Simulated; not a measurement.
The structure below was relaxed with Kohn–Sham DFT with the PBE functional, run with PAW and 420 eV plane waves, no spin-orbit coupling.

Space group Pmm2 (No. 25); a = 3.617 Å, b = 7.233 Å, c = 5.278 Å, α = β = γ = 90.00°

| atom | site | symmetry | x | y | z |
|---|---|---|---|---|---|
| Zr | 2g | m.. | 0.0000 | 0.2505 | 0.0000 |
| Hf | 1d | mm2 | 0.5000 | 0.5000 | 0.5011 |
| Zr | 1c | mm2 | 0.5000 | 0.0000 | 0.4991 |
| O | 1b | mm2 | 0.0000 | 0.5000 | 0.1941 |
| O | 1a | mm2 | 0.0000 | 0.0000 | 0.1926 |
| O | 1b | mm2 | 0.0000 | 0.5000 | 0.6920 |
| O | 1a | mm2 | 0.0000 | 0.0000 | 0.6929 |
| O | 2h | m.. | 0.5000 | 0.2508 | 0.3076 |
| O | 2h | m.. | 0.5000 | 0.2516 | 0.8066 |

Write out a cell with all atoms.


```
HfZr3O8
1.0
    3.61709     0.00000     0.00000
    0.00000     7.23348     0.00000
    0.00000     0.00000     5.27798
Zr Hf O
3 1 8
Direct
  0.00000   0.25054   0.00000
  0.00000   0.74946   0.00000
  0.50000   0.00000   0.49907
  0.50000   0.50000   0.50107
  0.00000   0.50000   0.19411
  0.00000   0.00000   0.19264
  0.00000   0.50000   0.69197
  0.00000   0.00000   0.69287
  0.50000   0.25084   0.30756
  0.50000   0.74916   0.30756
  0.50000   0.25159   0.80657
  0.50000   0.74841   0.80657
```
This is the conventional cell.

Each cell is one ordered arrangement of few atoms, which overstates ordering effects compared with a random alloy. No phonon test of stability was made. The cell was made from HfO2 by this change: x(Zr) = 0.75, 12 atoms, Pmm2.
